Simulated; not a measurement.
Take Bi₂Se₃ in the Bi2Te3 type structure (space group R-3m, No. 166; a = 4.082 Å, c = 27.664 Å (hexagonal axes)) as the base.

The values are results of plane-wave PAW DFT at the PBEsol-D3(BJ) level (unnamed code 420 eV), no SOC, earlier PAW set, not measurements.

Base values:

| Quantity | Value |
|---|---|
| Lattice parameter a | 4.082 Å |

Now apply this change: a hydrostatic pressure of 45 GPa.

What does the calculation give for the lattice parameter a after the change?

The lattice parameter a decreases by 0.888 Å (4.082 Å → 3.194 Å).

A case with no gap was solved on a k-mesh chosen for an insulator, which is coarse for it. At 45 GPa the layered structure has collapsed into another atomic arrangement with the same space group: c grows from 27.664 to 29.777 Å while a shrinks, and the shortest Se–Se distance falls from 3.28 to 2.58 Å. The change in a is therefore not plain elastic compression of the layered phase. Load acts through the strain it causes; cell and atoms are relaxed under it. No phonon test of stability was made. Competing high-pressure phases were not computed. All final runs are without spin polarisation.
